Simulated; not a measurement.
Starting geometry of a relaxation of a model of amorphous zirconia (Zr24O48), as a machine-learned potential (CHGNet) left it. It is a model cell: composition and starting density were chosen by hand, and all elements were melted together.

```yaml
crystal:
  lattice:
    - [9.78664, 0.00000, 0.00000]
    - [0.00000, 9.78664, 0.00000]
    - [0.00000, 0.00000, 9.78664]
  atoms:
    - { symbol: Zr, position: [0.28338, 0.21010, 0.85909] }
    - { symbol: Zr, position: [0.24669, 0.86203, 0.84574] }
    - { symbol: Zr, position: [0.82073, 0.94015, 0.83332] }
    - { symbol: Zr, position: [0.97192, 0.63250, 0.77473] }
    - { symbol: Zr, position: [0.09593, 0.46021, 0.03482] }
    - { symbol: Zr, position: [0.28229, 0.53718, 0.66555] }
    - { symbol: Zr, position: [0.33718, 0.68386, 0.28348] }
    - { symbol: Zr, position: [0.67507, 0.27863, 0.27153] }
    - { symbol: Zr, position: [0.05304, 0.80805, 0.09631] }
    - { symbol: Zr, position: [0.50081, 0.89612, 0.57006] }
    - { symbol: Zr, position: [0.76324, 0.58292, 0.05833] }
    - { symbol: Zr, position: [0.62190, 0.64917, 0.73501] }
    - { symbol: Zr, position: [0.96344, 0.13654, 0.09103] }
    - { symbol: Zr, position: [0.24963, 0.12026, 0.53161] }
    - { symbol: Zr, position: [0.89052, 0.30418, 0.75046] }
    - { symbol: Zr, position: [0.55115, 0.28672, 0.65490] }
    - { symbol: Zr, position: [0.36082, 0.01657, 0.15330] }
    - { symbol: Zr, position: [0.69068, 0.92769, 0.24307] }
    - { symbol: Zr, position: [0.47217, 0.42582, 0.00075] }
    - { symbol: Zr, position: [0.00381, 0.41199, 0.37893] }
    - { symbol: Zr, position: [0.85155, 0.06421, 0.50464] }
    - { symbol: Zr, position: [0.33694, 0.34381, 0.30097] }
    - { symbol: Zr, position: [0.77971, 0.65666, 0.42138] }
    - { symbol: Zr, position: [0.07989, 0.82086, 0.48564] }
    - { symbol: O, position: [0.85860, 0.14114, 0.90146] }
    - { symbol: O, position: [0.65217, 0.98341, 0.44377] }
    - { symbol: O, position: [0.90563, 0.46731, 0.91942] }
    - { symbol: O, position: [0.30652, 0.30357, 0.66336] }
    - { symbol: O, position: [0.09321, 0.25671, 0.94642] }
    - { symbol: O, position: [0.46455, 0.85384, 0.25576] }
    - { symbol: O, position: [0.35888, 0.02764, 0.93950] }
    - { symbol: O, position: [0.20675, 0.05082, 0.73540] }
    - { symbol: O, position: [0.13678, 0.72375, 0.67174] }
    - { symbol: O, position: [0.92658, 0.27167, 0.53517] }
    - { symbol: O, position: [0.57631, 0.09191, 0.17367] }
    - { symbol: O, position: [0.43643, 0.51932, 0.19490] }
    - { symbol: O, position: [0.57876, 0.59364, 0.93871] }
    - { symbol: O, position: [0.85548, 0.93562, 0.09033] }
    - { symbol: O, position: [0.78384, 0.44951, 0.35394] }
    - { symbol: O, position: [0.11320, 0.65560, 0.94029] }
    - { symbol: O, position: [0.59182, 0.70754, 0.51317] }
    - { symbol: O, position: [0.35127, 0.26329, 0.10378] }
    - { symbol: O, position: [0.87162, 0.84994, 0.38812] }
    - { symbol: O, position: [0.49746, 0.26871, 0.85952] }
    - { symbol: O, position: [0.33133, 0.12522, 0.33241] }
    - { symbol: O, position: [0.73830, 0.14853, 0.66634] }
    - { symbol: O, position: [0.45746, 0.09735, 0.60953] }
    - { symbol: O, position: [0.82258, 0.12576, 0.28602] }
    - { symbol: O, position: [0.12544, 0.02661, 0.14047] }
    - { symbol: O, position: [0.06416, 0.03108, 0.46874] }
    - { symbol: O, position: [0.48553, 0.49360, 0.67707] }
    - { symbol: O, position: [0.91159, 0.91967, 0.65231] }
    - { symbol: O, position: [0.29632, 0.89490, 0.50563] }
    - { symbol: O, position: [0.30979, 0.57636, 0.46242] }
    - { symbol: O, position: [0.39173, 0.73646, 0.74092] }
    - { symbol: O, position: [0.72044, 0.40801, 0.72676] }
    - { symbol: O, position: [0.99257, 0.60792, 0.44552] }
    - { symbol: O, position: [0.18088, 0.48692, 0.22948] }
    - { symbol: O, position: [0.27413, 0.81698, 0.06067] }
    - { symbol: O, position: [0.52772, 0.31844, 0.41416] }
    - { symbol: O, position: [0.17756, 0.30579, 0.43111] }
    - { symbol: O, position: [0.15053, 0.78050, 0.29159] }
    - { symbol: O, position: [0.95367, 0.62189, 0.13888] }
    - { symbol: O, position: [0.63113, 0.87097, 0.74471] }
    - { symbol: O, position: [0.70129, 0.70890, 0.21860] }
    - { symbol: O, position: [0.03556, 0.89112, 0.89487] }
    - { symbol: O, position: [0.06082, 0.45697, 0.70337] }
    - { symbol: O, position: [0.28417, 0.45050, 0.90458] }
    - { symbol: O, position: [0.80564, 0.72367, 0.89361] }
    - { symbol: O, position: [0.97596, 0.32649, 0.18118] }
    - { symbol: O, position: [0.67130, 0.38646, 0.09549] }
    - { symbol: O, position: [0.81132, 0.64408, 0.63619] }
```

Calculation: PBE, scalar-relativistic without spin-orbit coupling (plane waves to 420 eV, PAW). Sampling: the zone centre alone; Fermi-Dirac width 0.02 eV; no spin polarisation. The cell may change its volume and shape.

Neighbours within Zr-Zr 3.41 Å, Zr-O 2.86 Å, O-O 1.58 Å count as bonded. Two cations that share two anions don't count as bonded, nor two that share one unless they lie closer than Zr-Zr 3.32 Å.

Problem. What does the relaxation do?

Solution. The energy falls by 32 meV/atom in 26 steps, and the largest force component goes from 0.72 to 0.017 eV/Å. Self-consistency was reached. The volume changes by -3.5 %, to 904.2 Å³ (the energy change holds a step of up to some meV/atom where a fresh plane-wave basis is taken at the new cell). Stress components of up to 0.0 GPa stay. Mean coordination at one set of cut-offs (metal atoms count anions alone where O, N, F or Cl are present): Zr 6.67 to 6.79, O 3.33 to 3.40.

Problem. Which 6 atoms move most, and how (Å, apart from the cell's own change and a common shift)?

Solution. 
```
atom     dx     dy     dz
----  -----  -----  -----
O46    1.80  -0.43   0.12
O56    0.04  -1.01  -0.34
O34   -0.54   0.05  -0.88
O52    0.23  -0.79  -0.05
O72   -0.42  -0.52   0.05
O26    0.06   0.61  -0.11
```
